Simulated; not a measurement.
Start from ZrS$_{2}$ in the CdI2 type structure (space group P-3m1, No. 164; a = 3.6348 Å, c = 5.7197 Å; layered, stacked along the Cartesian z axis). Axes: x lies along a and z along c of the hexagonal cell.

(Cell as relaxed with PBE-D3(BJ).)

Levels (PAW): PBE-D3(BJ) (420 eV, no SOC); r2SCAN+rVV10 (500 eV, scalar-relativistic without spin-orbit coupling).

Each level relaxes its own structure.

| base | PBE-D3(BJ) | r2SCAN+rVV10 |
|---|---|---|
| volume per atom | 21.81 Å³ | 22.84 Å³ |
| lattice parameter a | 363.5 pm | 367.4 pm |
| band gap | 0.66 eV | 1.17 eV |

One thing is altered: the cell is compressed by 3.39 % along x with no lateral relaxation, atoms relaxed at fixed cell.

```csv
quantity,PBE-D3(BJ),r2SCAN+rVV10
"stress (xx, yy, zz, yz, xz, xy; compression positive)","(5.12, 0.92, 0.31, -0.14, 0.00, 0.00) GPa","(5.35, 1.01, 0.32, -0.11, 0.00, 0.00) GPa"
energy relative to the base (free energy F),+11 meV/atom,+13 meV/atom
shortest interatomic distance,253.7 pm,254.4 pm
largest internal atomic displacement,0.032 Å,0.032 Å
```

PBE-D3(BJ)'s energy relative to the base lies 1.1 meV/atom below r2SCAN+rVV10's; PBE-D3(BJ)'s shortest interatomic distance lies 0.7 pm below r2SCAN+rVV10's (0.3 %); the two agree on the largest internal atomic displacement. Neither level is exact; r2SCAN+rVV10 is the comparison here, not a measurement.

The cells carry an imposed strain or load. Stability against distortions was not tested.
